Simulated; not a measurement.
Surface: alpha-Al2O3(0001), fully hydroxylated, (sqrt3 x sqrt3)R30 cell, 3 oxygen layers, lowest OH layer fixed; cell 8.3 x 8.3 Å at 120°; about 4 Å thick over the host's atoms, 18 atoms held. Computed with PBE-D3(BJ) (plane waves to 420 eV, PAW). k mesh 1 x 1 x 1. The slab states were run without spin polarisation. No Hubbard U. Slab thickness, cell and mesh are as stated and are not converged limits. No zero-point or entropy terms are included. Each state was relaxed from one prepared geometry.

One H2O a cell is brought to the surface left by an earlier step (TiF4 exchanges a ligand with a surface O-H group and HF forms), after HF has left. Relaxed result near the molecule:

```
atom     x (Å)   y (Å)  z (Å)
------  ------  ------  -----
O(1)    -1.744   2.816  6.207
O(2)    -4.060  -1.312  6.187
O(3)    -3.836   4.147  6.226
O(4)    -6.298   0.038  6.149
O(5)    -1.582   0.078  6.180
O(6)    -1.623   5.433  6.137
O(7)    -4.017   1.459  6.193
O(8)    -6.460   2.796  6.148
Al(9)   -2.417   1.378  5.238
Al(13)  -2.395   4.166  4.929
Al(14)  -4.825  -0.054  4.972
H(48)   -6.298   5.152  7.151
H(49)   -0.778   2.813  6.378
H(50)   -3.079  -1.319  6.197
H(52)   -6.017   0.037  7.104
H(53)   -1.494   0.296  7.122
H(54)   -1.706   5.180  7.073
H(55)   -4.664   2.118  5.855
H(56)   -6.333   2.871  7.107
Ti(a0)  -3.365   3.056  7.664
F(a1)   -4.992   3.031  8.476
F(a3)   -2.582   1.578  8.451
F(a4)   -2.426   4.304  8.572
O(b0)   -5.229  -0.441  8.538
H(b1)   -4.567  -0.821  7.915
H(b2)   -4.754   0.271  8.997
```

**Question.** What is the adsorption energy against the free H2O and the slab before, and how much of it is dispersion?

**Answer.** -0.66 eV (negative: bound); the D3 term gives -0.19 eV of it. Its closest contacts to the rest of the cell: O(b0)...H(52) 1.70 Å, H(b1)...O(2) 1.87 Å, H(b1)...H(52) 1.87 Å.

Here TiF4 is the monomer.
